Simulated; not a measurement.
composition Si7Ge, cell Si56Ge8, held well above this temperature first, at a temperature above the melting points of both Si and Ge [in the run: it was liquid; mean temperature 1824 K (target 1820 K)]; MD at a mean temperature of 1824 K and a mean pressure of 0.4 GPa, 6.1 ps sampled (in preparation the cell's shape was held), k-points: one point, (1/4, 1/4, 1/4), no spin polarisation or spin-orbit coupling.

Prepared at the same level. The atoms began on random sites. On the run's last frame a denser k-mesh moved the forces by 0.091 eV/Å rms, the static pressure by 0.08 GPa and the free energy by 7 meV/atom, which is about how far such values are converged. Warnings of the run: stress scf threshold loose, symmetry auto disabled.

Problem. What coordination of Si (bonds up to Ge-Si 3.42, Si-Si 3.30 Å); first peak of g(Si-Si); Ge-Ge-Si angle; volume per atom; Si-Si-Si angle does PBE run with an electronic-structure code give?

Solution. 
| Item | Result |
|---|---|
| coordination of Si (bonds up to Ge-Si 3.42, Si-Si 3.30 Å) | 7.3 (7-fold 30 %, 8-fold 25 %, 6-fold 20 %) |
| first peak of g(Si-Si) | 2.44 Å, height 2.2 |
| Ge-Ge-Si angle (Ge-Ge bonds up to 3.46 Å) | mean 100°, spread 33°, most frequent near 88° |
| volume per atom | 19.5 Å³ |
| Si-Si-Si angle | mean 98°, spread 33°, most frequent near 56° |
